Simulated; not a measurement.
Defect: interstitial Ti in rock-salt TiN, neutral cell. The step: several atoms move together, Ti the farthest; the atom moves 2.13 Å along (0.50, 0.00, 0.00) of the unit cell; the moving atom starts with neighbours 4 N at 1.89; 4 Ti at 2.29 Å and ends with 4 N at 1.89; 4 Ti at 2.29 Å. DFT values are from the program (plane-wave PAW, 420 eV unless said) in a cell of 64 host sites, spin-restricted, static, with no finite-size correction. Sites that were not tried may lie lower. For the PBE band: the saddle point's order was not checked, and it lies on a symmetry element of the cell, where a band can be held. The 2×2×2 mesh is too coarse for this metal: at the same geometries, the 4×4×4 mesh takes the PBE barrier from 0.69 to 0.89 eV. The r2SCAN barrier is on the coarse mesh too, so compare it with PBE on that mesh only, and don't take it as converged.

| Level | Forward barrier (eV) | Cost of the band or of the saddle's single point |
|---|---|---|
| CHGNet universal potential (has no charge state), its own band | 1.07 | - |
| PBE, a 2×2×2 k-point mesh shifted by half a step, band relaxed | 0.69 | roughly 4 core-hours |
| PBE, a 4×4×4 k-point mesh shifted by half a step, same geometries | 0.89 | around 20 core-minutes (rough) |
| r2SCAN at 500 eV, a 2×2×2 k-point mesh shifted by half a step, same geometries | ? | around 7 core-minutes (rough) |

Task: What belongs in the gaps?

Result: 
- r2SCAN at 500 eV, a 2×2×2 k-point mesh shifted by half a step, same geometries, Forward barrier (eV): 0.72

The program is a first-principles code.
